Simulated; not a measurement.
Relaxation of the atoms of ZnInGaO4 (P1, 7 atoms in the cell) at several settings

```xyz
7
Lattice="1.6475 0.9512 8.6900 -1.6475 0.9512 8.6900 0.0000 -1.9024 8.6900" Properties=species:S:1:pos:R:3 pbc="T T T"
In    -0.0030     0.0086     0.0108
Ga    -0.0098     0.0192    20.4169
Zn    -0.0048    -0.0057     5.6518
O     -0.0072     0.0047    22.7611
O      0.0241    -0.0324     3.3370
O      0.0093    -0.0004    18.3997
O     -0.0085     0.0059     7.6326
```

Base: the program with PBE, PAW files. Its settings: kpoints.mp_grid.grid = 6 6 6; hamiltonian.xc = pbe; hamiltonian.pseudopotentials = {kind: paw} (an earlier, softer set of the program's PAW files); scf.occupations.method = methfessel_paxton; scf.occupations.width = 0.0073 Ry. Starting volume 11.67 Å³ per atom.

Each line gives the change from the base single point and the result:

- atoms moved at random; scf.convergence.dr2_threshold: default (1e-07 eV) → 0.001 eV; relax: default → atoms; relax.f_tol: default → 0.03 eV/Å: pressure 6.51 GPa; largest force (vector length) 0.026 eV/Å; relaxation steps 6; free energy against the base single point -102.9 meV/atom.
- relax: default → atoms: pressure 6.52 GPa; largest force (vector length) 0.004 eV/Å; relaxation steps 7; free energy against the base single point -102.9 meV/atom.
- atoms moved at random; relax: default → atoms; relax.f_tol: default → 0.1 eV/Å: pressure 6.51 GPa; largest force (vector length) 0.023 eV/Å; relaxation steps 6; free energy against the base single point -102.9 meV/atom.

The starting cell was generated: these elements placed on a structure prototype, without a prior relaxation; it need not be a known phase or ordering of this composition. Its atoms were displaced at random from the sites of space group no. 160. In the base run, forces exceed 1 eV/Å. The program's pressure includes its estimate of the finite-basis (Pulay) stress. The base run, on the displaced atoms, gives no clean gap (levels at the Fermi energy touch, overlap or are partly filled at this smearing). Once the atoms are relaxed, all three runs show a PBE gap of 1.23 eV on this k-mesh.

Keys are those of the program.
